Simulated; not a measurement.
We consider cubic perovskite BaLiF3, described by PBE+SOC (PAW).

Settings: plane-wave cutoff 520 eV, PAW data made under PBE.

Computed at the level's own relaxed cell.

Q: Predict the equilibrium volume per atom and equilibrium lattice constant a.

A: 
* **equilibrium volume per atom**: 13.14 Å³/atom
* **equilibrium lattice constant a**: 4.036 Å

Note: the relaxation could not lower the start's symmetry, so the cell can be a saddle point above a distorted one.

Static lattice: no zero-point or thermal effects.

The program is a quantum-chemistry and plane-wave code.
